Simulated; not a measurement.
Start from CsSnI₃ in the cubic perovskite structure (space group Pm-3m, No. 221; a = 6.1305 Å). Axes: x, y, z lie along the cube axes.

Level of theory: plane-wave PAW DFT at the PBEsol level (unnamed code 420 eV), spin-orbit coupling left out.

Base values:

| Item | Result |
|---|---|
| Pressure | 0.0 GPa |
| Shortest interatomic distance | 3.065 Å |

It is then changed as follows: biaxial strain −1.20 %, plane normal [001], relaxed out of plane (Cartesian); in-plane vectors clamped, the third vector and the atoms free.

Task: Estimate the effect on the pressure.

Result: The pressure (mean of the normal stresses, compression positive) goes from zero to 0.4 GPa.

Whether these cells are dynamically stable was not tested. All final runs are without spin polarisation. Many cubic perovskites are stable only at high temperature; tilts and polar distortions were not tested. Gaps under 0.05 eV, about the width of the smearing, are given as zero.
